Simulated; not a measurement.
Rock-salt TbN was calculated with r²SCAN (PAW).

Settings: plane-wave cutoff 500 eV, 14×14×14 k mesh, Fermi–Dirac smearing 0.05 eV, spin-polarised with parallel moments, scalar-relativistic PAW data made under PBE.

Computed at the level's own relaxed cell.

Question: What does this level give for the equilibrium volume per atom and equilibrium lattice constant a?

Answer: 
- equilibrium volume per atom = 14.66 Å³/atom
- equilibrium lattice constant a = 4.895 Å

Measured, for comparison: equilibrium volume per atom 14.90 Å³/atom (temperature not stated, not corrected to a static lattice; as tabulated in Natali et al. (2013), arXiv:1208.2410). Computed (rounded) less measured: equilibrium volume per atom -1.6 %. A static lattice is as a rule a little smaller and stiffer than an uncorrected measurement, which narrows the difference in the equilibrium volume per atom and would widen misses of the other sign.

Note: the magnetic order was assumed, not searched for or taken from measurement; the 4f shell is treated without U or exact exchange, so its levels and filling can be wrong.

Spin–orbit coupling is not included.

Computed values are for the static lattice.

Cost on a shared machine: roughly 2.7 core-minutes.
